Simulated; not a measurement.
**Point defects in Ni**

Consider an 8-atom supercell of Ni in the fcc (Cu type) structure (space group Fm-3m, No. 225; a = 3.463 Å; ferromagnetic) at its relaxed geometry.

One neutral defect a cell, atoms relaxed at fixed cell.

Level of theory: DFT with PBEsol, PAW potentials and a 420 eV plane-wave cutoff, no spin-orbit coupling, earlier PAW set.

| case | largest displacement of a host atom from its site in the perfect cell | pressure |
|---|---|---|
| perfect supercell | – | 0.0 GPa |
| Hg on a Ni site, symmetric start | 0.00 Å | 27.5 GPa |
| Ni vacancy, symmetric start | 0.00 Å | -8.1 GPa |
| Ni interstitial (started off-centre, 1.47 Å from the nearest host atom; relaxed to the octahedral site) | 0.21 Å | 75.2 GPa |

The magnetic state is the one reached from ferromagnetic starting moments. The cell is small, so the values are those of an ordered compound at a high defect concentration; dilute-limit values will differ. With Hg or a vacancy on the Ni site, symmetry fixes every host atom in this small cell, so the displacements of 0.00 Å are forced by the cell and don't show that the neighbours would stay put around an isolated defect.
